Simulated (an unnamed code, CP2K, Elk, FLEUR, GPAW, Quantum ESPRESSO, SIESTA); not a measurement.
**Ba (Im-3m, 1 atom in the cell) computed with different codes at matched settings**

Self-consistent single point, at a second geometry (lattice scaled by 0.98). First geometry:

```xyz
1
Lattice="-2.5599 2.5599 2.5599 2.5599 -2.5599 2.5599 2.5599 2.5599 -2.5599" Properties=species:S:1:pos:R:3 pbc="T T T"
Ba     0.0000     0.0000     0.0000
```

Shared settings, as the unnamed code writes them: kpoints.mp_grid.grid = 12 12 12; scf.occupations.method = fermi_dirac; scf.occupations.width = 0.05 eV. Potentials and cutoffs stand in the table.

| code | model | ΔF from the first geometry (meV/atom) | pressure (GPa) | cutoff |
|---|---|---|---|---|
| Quantum ESPRESSO | PBE, PSlibrary ultrasoft (PBE) pseudopotentials | -5.2 | 0.04 | 45 Ry |
| Elk | PBE, all-electron FP-LAPW, Elk's shipped species files, default APW+lo basis | -2.9 | – | default |
| CP2K | PBE, GPW, TZVP-MOLOPT-SR-GTH basis, GTH-PBE potentials (GTH_POTENTIALS) | -2.1 | 0.19 | grid 500 Ry |
| GPAW | PBE, GPAW PAW datasets PBE (gpaw-data 1.0.1) | -4.7 | 0.06 | 550 eV |
| SIESTA | GGA PBE, numerical atomic orbitals DZP, PseudoDojo PBE standard norm-conserving potentials (rewritten from UPF to PSML) | 122.3 | 5.82 | grid 300 Ry |
| FLEUR | PBE, all-electron FLAPW (FLEUR), scalar-relativistic valence | -5.7 | – | Kmax 3.8 1/bohr |
| unnamed code | PBE, PAW files | -5.7 | 0.01 | 420 eV |

A dash marks a value that a program does not give, or that is left out as unsure.

The spread over the programs that give each value: ΔF from the first geometry within 128.0 meV/atom; pressure within 5.81 GPa.

CP2K and SIESTA use small atom-centred bases, whose incompleteness enters pressures, forces and empty levels differently from a plane-wave cutoff. Elk and FLEUR treat all electrons, but the usual bases taken here (sphere radii, linearisation, local orbitals, empty states) were not tested for convergence, so the values are no reference for the others. The unnamed code's pressure is given at a fixed set of plane waves, as the other plane-wave codes print theirs. In the pressure, SIESTA (by 5.78) lies more than 1 GPa from the median of the plane-wave programs. Its ΔF is off too, with the opposite sign to all the others. Both are artefacts of the basis and potential used in SIESTA here, not PBE's result for Ba, and they make up nearly all of the spreads above.

The starting cell has typed, rounded lattice constants, without a prior relaxation at this level. Its lattice was rescaled by a random factor within 2.5 % of one. For this run, on top of that: lattice scaled by 0.98.

Left out of this page: ABINIT (with a known weakness of the program).

Keys are those of the unnamed code.
